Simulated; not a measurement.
# Al4C3 (R-3m, No. 166)

Calculation: PBE0 (PAW).

Numerical settings: plane-wave cutoff 460 eV, 8×8×8 k mesh, Fermi–Dirac smearing 0.01 eV, scalar-relativistic PAW data made under PBE.

Cell (relaxed at this level):

```
Al4C3
1.0
    1.66543     0.96154     8.30869
   -1.66543     0.96154     8.30869
    0.00000    -1.92308     8.30869
Al C
4 3
Direct
  0.86995   0.86995   0.86995
  0.13005   0.13005   0.13005
  0.70650   0.70650   0.70650
  0.29350   0.29350   0.29350
  0.78319   0.78319   0.78319
  0.21681   0.21681   0.21681
  0.00000   0.00000   0.00000
```

```
Property                                                                      Value
-------------------------------------------  --------------------------------------
band gap                                     2.86 eV (on the SCF k mesh) (indirect)
smallest direct gap on the k points sampled                                 3.60 eV
direct gap at Γ                                                             4.88 eV
```

Static lattice: no zero-point or thermal effects.

The program is a quantum-chemistry and plane-wave code.
